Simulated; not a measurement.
**SnPbO3, response to strain**

Consider SnPbO3 in the cubic perovskite structure (space group Pm-3m, No. 221; a = 4.072 Å; Pb on the A site, Sn at the centres of the oxygen octahedra; a cell from a computed database, its experimental status unchecked). Axes: x, y, z lie along the cube axes.

Strains are applied to the cell and any free atomic positions relax; under biaxial strain the out-of-plane vector relaxes too; under stress the whole cell relaxes.

Levels (PAW): PBEsol (420 eV, no spin-orbit coupling); HSE06 (420 eV, no spin-orbit coupling).

Band gaps by level, all at the geometries relaxed with PBEsol:

| case | PBEsol | HSE06 |
|---|---|---|
| base | 1.41 eV | 3.16 eV |
| biaxial strain −1.55 %, plane normal [110], relaxed out of plane | 1.63 eV | … |
| uniaxial strain ε_xx = +1.73 % | 1.17 eV | … |
| uniaxial stress, 2 GPa compression along z | 1.45 eV | … |

Problem. Complete the table.

Solution. 
- biaxial strain −1.55 %, plane normal [110], relaxed out of plane, HSE06: 3.28 eV
- uniaxial strain ε_xx = +1.73 %, HSE06: 2.93 eV
- uniaxial stress, 2 GPa compression along z, HSE06: 3.15 eV

Single points use the geometry relaxed with PBEsol. HSE06 gaps are upper bounds (no full band path). With Pb present, leaving out spin-orbit coupling can change the band edges. Beyond what the load breaks, stability against distortions was not tested. Many cubic perovskites are stable only at high temperature; tilts and polar distortions were not tested.
